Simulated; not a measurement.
## HfO2: pressure series

Base system: HfO2 in the fluorite structure (space group Fm-3m, No. 225; a = 5.098 Å).

Cell and atoms are relaxed at each pressure.

The values are results of PBE (PAW; 420 eV plane waves; no spin-orbit coupling), not measurements.

| change | lattice parameter a | band gap | electron mass |
|---|---|---|---|
| base | 5.098 Å | 3.75 eV | 1.2 mₑ along k, 0.74 mₑ across (at X) |
| pressure −2 GPa | 5.112 Å | 3.73 eV | 1.2 mₑ along k, 0.75 mₑ across (at X) |
| pressure −1 GPa | 5.105 Å | 3.74 eV | 1.2 mₑ along k, 0.74 mₑ across (at X) |
| pressure 0.9 GPa | 5.091 Å | 3.76 eV | 1.2 mₑ along k, 0.74 mₑ across (at X) |
| pressure 2.1 GPa | 5.083 Å | 3.77 eV | 1.2 mₑ along k, 0.73 mₑ across (at X) |
| pressure 4.5 GPa | 5.068 Å | 3.79 eV | 1.2 mₑ along k, 0.73 mₑ across (at X) |
| pressure 9 GPa | 5.040 Å | 3.83 eV | 1.2 mₑ along k, 0.72 mₑ across (at X) |
| pressure 15 GPa | 5.006 Å | 3.88 eV | – |
| pressure 22.5 GPa | 4.967 Å | 3.93 eV | – |
| pressure 30 GPa | 4.932 Å | 3.98 eV | 1.1 mₑ along k, 0.70 mₑ across (at X) |

With Hf present, leaving out spin-orbit coupling can change the band edges. Load acts through the strain it causes; cell and atoms are relaxed under it. Effective masses come from finite differences of ±0.01 Å⁻¹. Along k means along the line from Γ to the band edge. Whether these cells are dynamically stable was not tested. No other phases were tried under pressure. This is not the structure that HfO2 has at room temperature and ambient pressure.
